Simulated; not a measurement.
Starting geometry of a relaxation of a model of amorphous Zr20O41Zn, as a machine-learned potential (CHGNet) left it. It is a model cell: composition and starting density were chosen by hand, and all elements were melted together.

```xyz
62
Lattice="9.2711 0.0000 0.0000 0.0000 9.2711 0.0000 0.0000 0.0000 9.2711" Properties=species:S:1:pos:R:3 pbc="T T T"
Zr     4.2285     8.0178     1.3480
Zr     8.9044     2.7619     0.6510
Zr     0.1908     6.8371     4.7589
Zr     1.1159     0.7410     2.7748
Zr     1.8292     8.0417     7.7106
Zr     0.4088     6.5018     1.3424
Zr     7.3671     9.1696     8.9012
Zr     0.3792     1.3230     6.2648
Zr     3.3121     7.7059     4.5862
Zr     6.3134     3.0088     7.6722
Zr     4.2644     0.7923     7.3306
Zr     7.2590     8.9592     2.9579
Zr     0.1847     4.5120     7.1349
Zr     1.8685     4.0799     3.5355
Zr     7.9060     3.1241     4.1940
Zr     4.3669     1.7710     4.1825
Zr     6.5279     6.6059     6.0286
Zr     3.7584     4.8250     6.1287
Zr     4.9676     5.3699     2.7685
Zr     2.6423     3.3419     0.0755
O      1.8777     7.4556     0.4085
O      3.7354     8.8557     8.8226
O      2.1371     5.6863     4.9106
O      3.2424     4.1284     1.8181
O      0.7964     4.6277     0.4692
O      7.7783     2.6790     6.2596
O      3.2865     9.2662     2.8946
O      0.5505     2.6252     8.0514
O      6.3739     1.5275     3.6292
O      3.2443     6.6950     2.7835
O      7.1281     2.0857     0.0407
O      2.3672     4.4228     7.5389
O      4.8936     6.2281     4.8765
O      4.3558     2.5116     8.6390
O      3.9598     3.9634     4.1603
O      0.6885     3.4231     5.3680
O      5.5536     4.9495     7.1281
O      4.4422     0.0622     5.3234
O      0.3195     5.4894     3.1595
O      0.1670     8.0412     2.9016
O      8.6009     0.6797     1.4750
O      6.2749     0.8183     7.3866
O      2.2965     2.0360     3.9185
O      8.8738     1.0586     4.3058
O      0.0937     2.9778     2.7121
O      2.2231     0.8025     6.9783
O      6.6587     4.2762     3.0911
O      6.5239     7.5224     7.7712
O      4.6072     2.6132     6.0907
O      1.4414     8.4500     5.1645
O      1.6430     1.8163     1.0196
O      8.0088     7.2356     0.6124
O      3.3366     7.0885     6.7069
O      7.7703     4.4164     8.4902
O      5.9829     9.1669     1.1891
O      5.8400     7.4472     2.9024
O      7.6326     7.8690     4.8597
O      4.9695     6.0866     0.8082
O      9.1242     9.1939     7.6774
O      0.4937     6.5593     6.9937
O      8.0538     5.2624     5.5288
Zn     6.6315     5.9808     9.0924
```

Method: PBE, scalar-relativistic without spin-orbit coupling (plane waves to 420 eV, PAW). Sampling: the zone centre alone; Fermi-Dirac width 0.02 eV; no spin polarisation. The cell may change its volume and shape.

Cut-offs for bonds: Zr-Zr 3.41 Å, Zr-O 2.90 Å, Zr-Zn 3.05 Å, O-O 1.58 Å, O-Zn 2.26 Å, Zn-Zn 2.68 Å. Two cations that share two anions don't count as bonded, nor two that share one unless they lie closer than Zr-Zr 3.32 Å, Zr-Zn 2.96 Å, Zn-Zn 2.61 Å.

Q: What does the relaxation do?

A: The energy falls by 12 meV/atom in 13 steps, and the largest force component goes from 0.36 to 0.022 eV/Å. The run converged. The volume changes by -1.3 %, to 786.9 Å³ (the energy change holds a step of up to some meV/atom where a fresh plane-wave basis is taken at the new cell). Stress components of up to 0.0 GPa stay. Mean coordination at one set of cut-offs (metal atoms count anions alone where O, N, F or Cl are present): Zr 6.75 to 6.80, O 3.39 to 3.41, Zn 4.00 to 4.00.

Q: How do the atoms move (Å, apart from the cell's own change and a common shift)?

A: 
| atom | dx | dy | dz |
|---|---|---|---|
| O52 | 0.02 | 0.06 | 0.24 |
| O56 | -0.18 | 0.10 | 0.00 |
| Zr6 | 0.13 | 0.07 | 0.07 |
| O22 | 0.08 | -0.11 | -0.09 |
| O21 | 0.00 | 0.16 | 0.03 |
| O50 | 0.01 | -0.02 | 0.16 |
| Zr12 | -0.06 | -0.11 | -0.10 |
| Zr19 | -0.10 | -0.11 | -0.05 |
| Zn62 | 0.08 | 0.10 | 0.05 |
| O48 | 0.13 | -0.01 | 0.02 |
| O40 | 0.08 | 0.05 | 0.08 |
| O61 | 0.02 | 0.09 | 0.08 |
| O27 | -0.09 | -0.06 | -0.06 |
| O60 | 0.08 | 0.03 | 0.08 |
| O29 | -0.05 | -0.10 | -0.02 |
| O47 | -0.07 | -0.08 | 0.05 |
| O33 | -0.01 | -0.07 | -0.09 |
| O30 | -0.08 | -0.05 | -0.05 |
| O57 | -0.09 | -0.03 | -0.06 |
| O46 | 0.07 | 0.04 | 0.07 |
| O55 | -0.03 | -0.03 | -0.09 |
| Zr4 | -0.02 | 0.03 | -0.09 |
| O58 | 0.05 | -0.08 | 0.01 |
| O37 | 0.01 | 0.01 | -0.09 |
| O59 | 0.04 | 0.07 | -0.02 |
| O35 | -0.05 | -0.07 | 0.01 |
| Zr2 | 0.00 | 0.08 | -0.03 |
| Zr7 | 0.07 | 0.05 | 0.02 |
| Zr11 | 0.07 | -0.05 | 0.02 |
| Zr20 | -0.03 | -0.05 | -0.06 |
| O53 | 0.06 | -0.03 | -0.05 |
| Zr13 | 0.01 | 0.08 | 0.03 |
| O28 | 0.04 | 0.07 | -0.02 |
| Zr15 | -0.02 | -0.07 | 0.02 |
| O24 | -0.04 | -0.06 | -0.02 |
| Zr16 | -0.02 | -0.05 | 0.05 |
| O44 | 0.06 | 0.04 | 0.00 |
| Zr5 | 0.06 | 0.04 | 0.00 |
| O38 | -0.04 | -0.06 | -0.01 |
| Zr8 | 0.07 | 0.00 | -0.01 |
| O31 | 0.03 | 0.06 | -0.02 |
| O51 | -0.02 | 0.01 | -0.06 |
| Zr3 | -0.02 | 0.05 | 0.04 |
| O25 | -0.02 | 0.03 | 0.05 |
| Zr14 | -0.04 | -0.04 | 0.01 |
| O26 | -0.04 | -0.02 | -0.03 |
| Zr17 | -0.05 | 0.02 | -0.02 |
| O39 | -0.03 | 0.04 | 0.01 |
| O42 | 0.05 | 0.00 | 0.01 |
| O49 | 0.02 | -0.04 | 0.01 |
| Zr1 | -0.03 | -0.03 | -0.02 |
| O45 | -0.04 | 0.01 | -0.02 |
| Zr9 | 0.00 | -0.03 | -0.04 |
| O41 | -0.02 | -0.01 | -0.04 |
| O32 | 0.03 | 0.01 | 0.02 |
| O36 | -0.03 | 0.03 | 0.01 |
| Zr18 | -0.02 | 0.03 | 0.00 |
| O23 | -0.04 | -0.01 | 0.00 |
| O34 | 0.03 | 0.00 | 0.00 |
| O43 | -0.02 | -0.02 | -0.01 |
| Zr10 | -0.01 | 0.02 | -0.02 |
| O54 | 0.00 | 0.02 | 0.01 |
